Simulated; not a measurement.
Start from SnTe in the rock salt structure (space group Fm-3m, No. 225; a = 6.2891 Å). Axes: x, y, z lie along the cube axes.

Calculations: PBEsol (PAW, no SOC).

Before the change:

| Quantity | Result |
|---|---|
| Pressure | 0.0 GPa |
| Shortest interatomic distance | 3.145 Å |

The change: tensile biaxial strain of 2.08 % in the plane normal to [111], as in epitaxy on a mismatched substrate; the out-of-plane cell vector relaxes, while symmetry (R-3m) holds the atoms at inversion centres, so that a polar (ferroelectric) shift of Sn against Te is excluded.

How does this affect the pressure, energy relative to the base and shortest interatomic distance?

The pressure (mean of the normal stresses, compression positive) goes from zero to -0.9 GPa; the energy increases by 5.6 meV/atom; the shortest interatomic distance increases by 0.0216 Å, from 3.145 Å to 3.166 Å.

Whether these cells are dynamically stable was not tested. All final runs are without spin polarisation.
